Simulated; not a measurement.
Start from BeTe in the zinc blende structure (space group F-43m, No. 216; a = 5.664 Å).

Structures relaxed with the program, PBE, PAW, cutoff 420 eV, no spin-orbit coupling.

Base:

Simulated powder pattern, Co Kα, λ = 1.79026 Å (kinematic, ideal powder, no thermal factors, no anomalous dispersion; the 14 strongest lines at most, above 2 %, up to 2θ = 90°):

```json
[
 {"2θ (°)": "31.77", "I/Imax (%)": "100", "hkl": "(111)"},
 {"2θ (°)": "36.85", "I/Imax (%)": "45", "hkl": "(200)"},
 {"2θ (°)": "53.11", "I/Imax (%)": "39", "hkl": "(220)"},
 {"2θ (°)": "63.23", "I/Imax (%)": "43", "hkl": "(311)"},
 {"2θ (°)": "66.39", "I/Imax (%)": "11", "hkl": "(222)"},
 {"2θ (°)": "78.42", "I/Imax (%)": "6.5", "hkl": "(400)"},
 {"2θ (°)": "87.09", "I/Imax (%)": "19", "hkl": "(331)"},
 {"2θ (°)": "89.95", "I/Imax (%)": "16", "hkl": "(420)"}
]
```

The change: a fraction x = 0.333 of the Be sites is given to Sr, ordered in a cell of 6 atoms (starting symmetry I-4m2) and fully relaxed.

Starting cell:

```
CELL_PARAMETERS angstrom
      0.00000    -3.19107    -3.19107
      0.00000    -3.19107     3.19107
     -9.57321     3.19107     0.00000
ATOMIC_POSITIONS crystal
  Te 0.25000 0.75000 0.50000
  Te 0.58333 0.08333 0.16667
  Te 0.91667 0.41667 0.83333
  Sr 0.00000 0.00000 0.00000
  Be 0.33333 0.33333 0.66667
  Be 0.66667 0.66667 0.33333
```

Problem. Predict the new powder pattern.

Solution. 
Simulated powder pattern, Co Kα, λ = 1.79026 Å (kinematic, ideal powder, no thermal factors, no anomalous dispersion; the 14 strongest lines at most, above 2 %, up to 2θ = 90°):

| 2θ (°) | I/Imax (%) | hkl |
|---|---|---|
| 24.93 | 11 | (101) |
| 28.92 | 100 | (103) |
| 34.76 | 19 | (110) |
| 35.68 | 33 | (105) |
| 36.31 | 15 | (112) |
| 40.67 | 15 | (114) |
| 41.59 | 15 | (008) |
| 47.17 | 21 | (116) |
| 49.98 | 22 | (200) |
| 58.78 | 28 | (213) |
| 62.91 | 13 | (215) |
| 64.26 | 13 | (1 0 11) |
| 66.98 | 15 | (208) |
| 85.56 | 12 | (2 1 11) |

The indices refer to each structure's own conventional cell; one index is shown for lines that coincide. The space group is now I-4m2 (No. 119).

Each cell is one ordered arrangement of few atoms, which overstates ordering effects compared with a random alloy. Whether these cells are dynamically stable was not tested.
